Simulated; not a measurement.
## What biaxial strain −3.00 %, plane normal [001], relaxed out of plane does to PbSe

Base system: PbSe in the rock salt structure (space group Fm-3m, No. 225; a = 6.0408 Å). Axes: x, y, z lie along the cube axes.

One thing is altered: compressive biaxial strain of 3.00 % in the plane normal to [001], as in epitaxy on a mismatched substrate; the out-of-plane cell vector and the atoms relax.

The values are results of LDA (PAW, no spin-orbit coupling), not measurements. k-mesh 10×10×10 (Γ-centred); smearing 0.05 eV (Fermi–Dirac).

The volume per atom drops by 1.506 Å³ (27.55 Å³ → 26.05 Å³) and the space group goes from Fm-3m (No. 225) to I4/mmm (No. 139). The energy increases by 28 meV/atom and the pressure (mean of the normal stresses, compression positive) goes from zero to 3.9 GPa. The base's band gap is given as zero. In the changed cell the filled and empty levels sampled lie 0.19 eV apart, but the highest filled one is a saddle point of its band, not a maximum. The true gap is therefore smaller and may be zero, as with inverted bands that cross away from the sampled points. The out-of-plane strain is +0.47 % (rough).

Without a gap, meshes like the base's 10×10×10 leave anisotropic stresses uncertain by several tenths of a GPa, and small strain energies with them. With Pb present, leaving out spin-orbit coupling can change the band edges. No phonon test of stability was made. The final runs are not spin-polarised. Gaps under 0.05 eV, about the width of the smearing, are given as zero. The zero or small gap of PbSe can change with the level of theory.
